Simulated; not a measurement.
An input (PBE, spin-orbit coupling left out, earlier PAW set):

Input:
```yaml
crystal:
  lattice:
    - [4.2069724166, 0, 0]
    - [-2.1034862083, 3.6433449858, 0]
    - [0, 0, 6.9032591311]
  atoms:
    - { symbol: In, position: [0.3333333333, 0.6666666667, 0.0000268499] }
    - { symbol: In, position: [0.6666666667, 0.3333333333, 0.5000268499] }
    - { symbol: P, position: [0.3333333333, 0.6666666667, 0.3747731501] }
    - { symbol: P, position: [0.6666666667, 0.3333333333, 0.8747731501] }
basis: { ecutwfc: 420, ecutrho_ratio: 4, xc_grid: 2, fft_grid_basis: typed }
kpoints: { mp_grid: { grid: [16, 16, 9] } }
hamiltonian:
  xc: pbe
  dispersion: none
  pseudopotentials: { paw: { folder: ./paw }, kind: paw }
total_charge: -0.211619
scf: { occupations: { method: fermi_dirac, width: 0.0259 }, convergence: { dr2_threshold: 0.0000000004 } }
relax: { f_tol: 0.005, max_steps: 30 }
output: { forces: true, stress: true }
checkpoint: { write: state.ck, write_every: 1000 }
```

### Question
Which symmetry and how many k-points will the program report, and about how many plane waves at Γ?

### Answer
Space group P63mc (ITA 186) with 12 operations, k-points 150 of 2304, and 2057 plane waves at Γ.

Charged cell with a jellium background: band edges are those of the host's band count, energies are not comparable with the neutral cell, and many-body gap narrowing is missing. No phonon test of stability was made. The cell was made from InP in the wurtzite structure (space group P6_3mc, No. 186; a model cell, its experimental status unchecked) by this change: electrons 2.0×10^21 cm⁻³. This is not the structure that InP has at room temperature and ambient pressure.
